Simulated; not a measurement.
# H on the 1x1 (0001) surface of hcp Ru, one in a 2x2 cell, started at the site 'hollow Ru-Ru-Ru over Ru at depth 2.1 Å'

Level of theory: r2SCAN, at the PBE geometry (plane waves to 500 eV, PAW).

Set-up: 17 atoms, 6.3 Å thick at the start under the adsorbate (thin: gaps and levels are the slab's own); mesh 6x6x1; 0.1 eV smearing; dipole correction on; single point; on the structure that PBE left under its start's symmetry; no spin, no spin-orbit, no U, no dispersion correction. At the end it is bonded to 3 Ru. In PBE this state lies 0.03 eV over the lowest of the starts that converged ('hollow Ru-Ru-Ru').

* **adsorption energy against ½ H2(g) at the same level**: -0.66 eV
* **work function of the top face**: 5.05 eV
* **change of the work function**: 0.046 eV
* **change of the step from the bottom to the top vacuum level, against the clean slab**: 0.038 eV
* **height of the binding atom over the mean of the host atoms within 0.3 Å of the top one**: 1.018 Å
* **nearest host atoms of the binding atom**: Ru at 1.90 Å, Ru at 1.90 Å, Ru at 1.90 Å
* **cost**: very roughly 110 core-seconds

A negative adsorption energy means that the adsorbate is more stable on the surface than in its reference.
